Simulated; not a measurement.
Step 3 of the relaxation of Cl interstitial in bcc W, charge 0: positions (Å) and forces (eV/Å). Method: PBE, PAW (plane waves to 420 eV). 4×4×4 shifted k-points, no spin polarisation. The relaxation began from host sites. No random moves were made, so the site's symmetry is held. Other starts of this defect can end lower.

```
55
Lattice="9.5529 0.0000 0.0000 0.0000 9.5529 0.0000 0.0000 0.0000 9.5529" Properties=species:S:1:pos:R:3:forces:R:3 pbc="T T T"
W      0.0000    -0.0609    -0.3555    0.0000   -1.2334   -1.4267
W      1.9476     1.6531     1.5921    1.4267    1.2334    0.0000
W      0.0000    -0.0609     3.5398    0.0000   -1.2334    1.4267
W      1.6867     1.6569     4.8416   -0.6835   -0.5392   -0.8821
W      0.0000     0.0313     6.3686    0.0000   -0.0754    0.0000
W      1.6867     1.6569     7.8956   -0.6835   -0.5392    0.8821
W      0.0000     3.1698     0.0140    0.0000    0.1752   -0.4477
W      1.6071     4.8144     1.5921   -0.1861   -0.7199    0.0000
W      0.0000     3.1698     3.1703    0.0000    0.1752    0.4477
W      1.5907     4.7673     4.7658   -0.0539   -0.2466   -0.1172
W      0.0000     3.2078     6.3686    0.0000   -0.3767    0.0000
W      1.5907     4.7673     7.9713   -0.0539   -0.2466    0.1172
W      0.0000     6.3306    -0.0150    0.0000    0.7199    0.1861
W      1.5781     7.9753     1.5921    0.4477   -0.1752    0.0000
W      0.0000     6.3306     3.1993    0.0000    0.7199   -0.1861
W      1.6523     7.8617     4.8876   -0.6429    0.8197   -1.4171
W      0.0000     6.2848     6.3686    0.0000    0.5945    0.0000
W      1.6523     7.8617     7.8495   -0.6429    0.8197    1.4171
W      3.2494    -0.0648    -0.0946   -0.8821    0.5392    0.6835
W      4.7764     1.5609     1.5921    0.0000    0.0754    0.0000
W      3.2494    -0.0648     3.2788   -0.8821    0.5392   -0.6835
W      4.7764     1.6156     4.8183    0.0000   -0.1677   -0.4237
W      3.2262    -0.0234     6.3686   -0.4237    0.1677    0.0000
W      4.7764     1.6156     7.9188    0.0000   -0.1677    0.4237
W      3.2955     3.2833    -0.0602   -1.4171   -0.8197    0.6429
W      4.7764     4.8602     1.5921    0.0000   -0.5945    0.0000
W      3.2955     3.2833     3.2445   -1.4171   -0.8197   -0.6429
W      4.7764     4.8588     4.7992    0.0000   -1.0075   -0.4437
W      3.2257     3.2495     6.3686   -0.4628   -0.6149    0.0000
W      4.7764     4.8588     7.9379    0.0000   -1.0075    0.4437
W      3.1737     6.3777     0.0014   -0.1172    0.2466    0.0539
W      4.7764     7.9372     1.5921    0.0000    0.3767    0.0000
W      3.1737     6.3777     3.1828   -0.1172    0.2466   -0.0539
W      4.7764     7.8955     4.8178    0.0000    0.6149   -0.4628
W      3.2071     6.2862     6.3686   -0.4437    1.0075    0.0000
W      4.7764     7.8955     7.9194    0.0000    0.6149    0.4628
W      6.3034    -0.0648    -0.0946    0.8821    0.5392    0.6835
W      7.6052     1.6531     1.5921   -1.4267    1.2334    0.0000
W      6.3034    -0.0648     3.2788    0.8821    0.5392   -0.6835
W      7.8662     1.6569     4.8416    0.6835   -0.5392   -0.8821
W      6.3267    -0.0234     6.3686    0.4237    0.1677    0.0000
W      7.8662     1.6569     7.8956    0.6835   -0.5392    0.8821
W      6.2574     3.2833    -0.0602    1.4171   -0.8197    0.6429
W      7.9458     4.8144     1.5921    0.1861   -0.7199    0.0000
W      6.2574     3.2833     3.2445    1.4171   -0.8197   -0.6429
W      7.9622     4.7673     4.7658    0.0539   -0.2466   -0.1172
W      6.3272     3.2495     6.3686    0.4628   -0.6149    0.0000
W      7.9622     4.7673     7.9713    0.0539   -0.2466    0.1172
W      6.3792     6.3777     0.0014    0.1172    0.2466    0.0539
W      7.9747     7.9753     1.5921   -0.4477   -0.1752    0.0000
W      6.3792     6.3777     3.1828    0.1172    0.2466   -0.0539
W      7.9005     7.8617     4.8876    0.6429    0.8197   -1.4171
W      6.3458     6.2862     6.3686    0.4437    1.0075    0.0000
W      7.9005     7.8617     7.8495    0.6429    0.8197    1.4171
Cl     0.0000     0.7961     1.5921    0.0000    0.0000    0.0000
```

The cell's energy here lies 1.56 eV above the relaxed end, reached after 8 steps.
